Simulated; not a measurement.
**A self-consistent single point of Mg2Pd (I4/mmm, 3 atoms in the cell) with the unnamed code**

Method: LDA (PW92), PAW files made with PBE (plane waves; the unnamed code).

This input was run:

Unnamed-code input:
```yaml
# Mg2Pd
crystal:
  lattice:
    - [-1.608037, 1.608037, 5.002818]
    - [1.608037, -1.608037, 5.002818]
    - [1.608037, 1.608037, -5.002818]
  atoms:
    - { symbol: Mg, position_ang: [0.000000, -0.000000, 6.475848] }
    - { symbol: Mg, position_ang: [0.000000, -0.000000, 3.529788] }
    - { symbol: Pd, position_ang: [0.000000, 0.000000, 0.000000] }
kpoints:
  mp_grid: { grid: [12, 12, 12] }
hamiltonian:
  xc: lda
  pseudopotentials: { paw: { folder: ./paw }, kind: paw }
scf:
  occupations: { method: fermi_dirac, width: 0.1 }
output:
  forces: true
  eigenvalues: true
  stress: true
```

Output (repeated stretches shortened):

```
WARN basis.ecutwfc = 420 eV, the default
basis.fft_grid_basis auto: the FFT boxes are laid along the combinations [[1, 0, 1], [0, 1, 1], [0, 0, 1]] of the cell's own vectors, 3.216, 3.216 and 5.495 Å …
Pseudopotentials: kind: paw
Pseudopotential: Mg, paw, valence charge 10
Pseudopotential: Pd, paw, valence charge 18
Crystal: 3 atoms, lattice volume = 51.745 Å³
Basis set: ecut = 420 eV, 1005 PW (Γ), FFT grids on a1+a3, a2+a3, a3
Bands: 23, of which v1, the nominal top of the filled ones, is band 19 counted from 1 (18 counted from 0)
Symmetry: 16 space group operations
Space group: I4/mmm (ITA 139), of the structure as read, at distance tolerance 3.7e-5 Å
k-points: 163 of 1728
PAW frozen core: Mg, regenerated for the run's functional, and the local potential with it
PAW frozen core: Pd, regenerated for the run's functional, and the local potential with it
Initial density: superposition of atomic densities (chi_scale 0.1, normalization cell, long waves kept (reshape's long-wave potential 0.02 eV rms))
Initial wavefunctions: pseudopotential atomic-orbital guess
Eigensolver: davidson
Functional: x = slater, c = lda
SCF iter   1: F=—  HF=-10660.783166 eV  |F-HF|=—  |Δ(HF+E_count)|=         —  Δρ=3.16e-1  dr2=8.86e1  ethr=3.10e-3  ⟨swp⟩=5.3  Hψ=16060  notcnv=0
all-band conjugate gradients solve this SCF's bands
preconditioner: auto → Kerker (q_TF=auto, 2.591 Å⁻¹)
SCF iter   2: F=—  HF=-10651.144401 eV  |F-HF|=—  |Δ(HF+E_count)|=    9.64e0  Δρ=1.09e-1  dr2=1.28e1  ethr=3.10e-3  ⟨swp⟩=3.1  Hψ=9401  notcnv=0
SCF iter   3: F=—  HF=-10649.588924 eV  |F-HF|=—  |Δ(HF+E_count)|=    1.56e0  Δρ=2.50e-2  dr2=6.36e-1  ethr=3.10e-3  ⟨swp⟩=2.8  Hψ=6876  notcnv=0
SCF iter   4: F=—  HF=-10649.430655 eV  |F-HF|=—  |Δ(HF+E_count)|=   1.58e-1  Δρ=8.90e-3  dr2=5.65e-2  ethr=1.67e-3  ⟨swp⟩=3.0  Hψ=8314  notcnv=0
SCF iter   5: F=—  HF=-10649.420473 eV  |F-HF|=—  |Δ(HF+E_count)|=   1.02e-2  Δρ=2.16e-3  dr2=8.02e-3  ethr=1.49e-4  ⟨swp⟩=2.3  Hψ=6333  notcnv=0
SCF iter   6: F=—  HF=-10649.418195 eV  |F-HF|=—  |Δ(HF+E_count)|=   2.28e-3  Δρ=6.22e-4  dr2=3.06e-4  ethr=2.11e-5  ⟨swp⟩=2.4  Hψ=5033  notcnv=0
SCF iter   7: F=—  HF=-10649.418114 eV  |F-HF|=—  |Δ(HF+E_count)|=   8.16e-5  Δρ=1.78e-4  dr2=1.57e-5  ethr=8.06e-7  ⟨swp⟩=2.8  Hψ=6649  notcnv=0
SCF iter   8: F=—  HF=-10649.418112 eV  |F-HF|=—  |Δ(HF+E_count)|=   1.60e-6  Δρ=6.35e-5  dr2=1.87e-6  ethr=4.14e-8  ⟨swp⟩=2.0  Hψ=5540  notcnv=0
SCF iter   9: F=-10649.418112 eV  HF=-10649.418112 eV  |F-HF|=1.37e-8  |Δ(HF+E_count)|=   1.94e-7  Δρ=7.89e-6  dr2=3.40e-8  ethr=2.63e-10  ⟨swp⟩=4.8  Hψ=19201  notcnv=0
SCF 1 converged in 9 iterations: F = -10649.418112 eV  dr2 = 3.40e-8
SCF converged after 9 iterations
Free energy (F): -10649.418112 eV
Harris-Foulkes:  -10649.418112 eV  (|F-HF|=1.37e-8)
Internal energy: -10649.387057 eV  (E = F + TS)
E sigma→0 (E₀):  -10649.402585 eV
Entropy (-TS):   -0.031055 eV (-10.352 meV/atom)
Fermi energy:    10.577954 eV
--- Per-component energies (eV) ---
  E_band       = -915.878300
  E_kinetic    = 592.524256
  E_local      = -5757.023111  (includes V_loc(G=0)·N_el)
  E_nonlocal   = 767.055151
  E_hartree    = 2121.984381
  E_xc         = -191.803004
  E_vxc        = -245.179534  (∫ρ·V_xc dr)
  E_paw        = -4242.723096  (= ΣΔE_a)
  E_vpaw       = -517.224891  (= ΣTr[D̂ρ^β])
  E_aug_tail   = -0.000081  (compensation charges beyond the density's cutoff)
  E_ewald      = -3940.383247
  E_core_change = 0.981693  (= ΣΔE_core)
  E_smearing   = -0.031055  (= −TS)
  E_closure    = -0.000000  (closes the sum)
  Σ components = -10649.418112   (vs F -10649.418112, Δ=0.00e0)
--- Forces (eV/Å), atoms counted from 1 ---
  atom   1  Mg    -0.00000000     0.00000000    -0.14056047
  atom   2  Mg     0.00000000     0.00000000     0.14056047
  atom   3  Pd     0.00000000     0.00000000    -0.00000000
  max |Σ_I F_I| component: 6.94e-18 eV/Å
--- Stress (GPa, compression-positive) ---
       -1.933916       0.000000       0.000000
        0.000000      -1.933916      -0.000000
        0.000000      -0.000000      -1.924993
  P = ⅓ Tr σ = -1.9309 GPa (-19.309 kbar)
  The stress holds the Pulay correction. Without it, at fixed plane waves, as pw.x and ABINIT print it: P = -1.9469 GPa
--- Band table (eV; the first three rows and the last of 163) ---
  k-point 0: bands = ["-73.7630", "-64.1330", "-64.1277", "-39.5557", "-39.5416", "-39.5416", "-31.5955", "-31.5517", "-31.5498", "-31.5498", "-31.5397", "-31.5397", "3.0342", "6.3133", "6.6868", "7.9904", "7.9904", "8.3782", "9.4111", "10.9274", [...]
  k-point 1: bands = ["-73.7627", "-64.1328", "-64.1277", "-39.5553", "-39.5440", "-39.5440", "-31.5946", "-31.5547", "-31.5510", "-31.5474", "-31.5417", "-31.5405", "3.2525", "6.4458", "6.7719", "7.7550", "7.9063", "8.2649", "9.8486", "10.9967", [...]
  k-point 2: bands = ["-73.7620", "-64.1321", "-64.1277", "-39.5542", "-39.5505", "-39.5505", "-31.5923", "-31.5582", "-31.5542", "-31.5469", "-31.5454", "-31.5427", "3.8893", "6.7960", "7.0284", "7.4114", "7.6805", "7.9572", "10.7686", "11.2422", [...]
  k-point 162: bands = ["-73.7630", "-64.1315", "-64.1292", "-39.5557", "-39.5416", "-39.5416", "-31.5739", "-31.5734", "-31.5510", "-31.5510", "-31.5385", "-31.5385", "4.2229", "4.8851", "6.6674", "7.4118", "8.0213", "8.0213", "8.3797", "15.9656", [...]
```

The run converged in 9 iterations.

The starting cell comes from a database of computed structures (which also holds hypothetical and non-ambient phases and stackings), without a prior relaxation at this level. Its lattice was rescaled by a random factor within 2.5 % of one. Spin polarisation is off. The unnamed code's pressure includes its estimate of the finite-basis (Pulay) stress.
